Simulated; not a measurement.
# PBE against r2SCAN: LiH, strain tensor (xx, yy, zz, yz, xz, xy) = (−1.61, −1.77, +1.41, +0.62, +0.06, −0.91) %

Take LiH in the rock salt structure (space group Fm-3m, No. 225; a = 4.007 Å) as the base. Axes: x, y, z lie along the cube axes.

(Cell as relaxed with PBE.)

Levels (PAW): PBE (420 eV, no spin-orbit coupling); r2SCAN (500 eV, no SOC).

Each level relaxes its own structure.

| base | PBE | r2SCAN |
|---|---|---|
| volume per atom | 8.04 Å³ | 8.03 Å³ |
| lattice parameter a | 4.007 Å | 4.005 Å |
| band gap | 2.98 eV | 3.63 eV |

Now apply this change: the symmetric strain tensor [-0.0161 -0.0091 0.0006; -0.0091 -0.0177 0.0062; 0.0006 0.0062 0.0141]; the atoms relax in the strained cell.

| quantity | PBE | r2SCAN |
|---|---|---|
| stress (xx, yy, zz, yz, xz, xy; compression positive) | (1.52, 1.66, -0.72, -0.60, -0.03, 0.97) GPa | (1.52, 1.66, -0.73, -0.64, -0.03, 1.03) GPa |
| electron mass | 0.12 mₑ along k, 0.97 mₑ across (at X) | 0.13 mₑ along k, 0.98 mₑ across (at X) |
| band gap | 2.60 eV | 3.24 eV |

PBE's band gap lies 0.635 eV below r2SCAN's. Neither level is exact; r2SCAN is the comparison here, not a measurement.

Effective masses come from finite differences of ±0.01 Å⁻¹. Along k means along the line from Γ to the band edge. Whether these cells are dynamically stable was not tested.
